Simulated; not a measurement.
Take CrO2 in the rutile structure (space group P4_2/mnm, No. 136; a = 4.445 Å, c = 2.921 Å; ferromagnetic) as the base. Axes: x, y, z lie along a, b, c of the conventional cell.

Structures relaxed with Kohn–Sham DFT with the PBE functional, run with PAW and 420 eV plane waves, scalar-relativistic without spin-orbit coupling, earlier PAW set.

Base:

Simulated powder pattern, Cu Kα1, λ = 1.54056 Å (kinematic, ideal powder, no thermal factors, no anomalous dispersion; the 10 strongest lines at most, above 2 %, up to 2θ = 90°):

| 2θ (°) | I/Imax (%) | hkl |
|---|---|---|
| 28.37 | 100 | (110) |
| 36.79 | 54 | (101) |
| 40.56 | 8.9 | (200) |
| 42.20 | 15 | (111) |
| 55.90 | 57 | (211) |
| 58.70 | 16 | (220) |
| 63.65 | 8.2 | (002) |
| 66.46 | 8.9 | (310) |
| 71.12 | 11 | (112) |
| 71.31 | 20 | (301) |

One thing is altered: the symmetric strain tensor [-0.0039 -0.0009 0.0051; -0.0009 0.0277 0.0017; 0.0051 0.0017 0.0070], atoms relaxed at fixed cell.

After the change:

Simulated powder pattern, Cu Kα1, λ = 1.54056 Å (kinematic, ideal powder, no thermal factors, no anomalous dispersion; the 10 strongest lines at most, above 2 %, up to 2θ = 90°):

```
2θ (°)  d (Å)  I/Imax (%)       hkl
------  -----  ----------  --------
28.02   3.182         100  (1 -1 0)
28.07   3.176         100     (110)
36.24   2.477          25     (011)
36.35   2.470          25  (0 1 -1)
36.47   2.462          27     (101)
36.82   2.439          27  (1 0 -1)
55.41   1.657          15     (211)
57.92   1.591          16  (2 -2 0)
58.02   1.588          16     (220)
63.16   1.471          16     (002)
```

The indices refer to the base's conventional cell; one index is shown for lines that coincide. The space group is now P-1 (No. 2).

Stability against distortions was not tested. No Hubbard U is applied and the magnetic state is the run's own (CrO2 ferromagnetic); small cells can't hold the antiferromagnetic order that many such compounds have, so gaps and moments can be off.
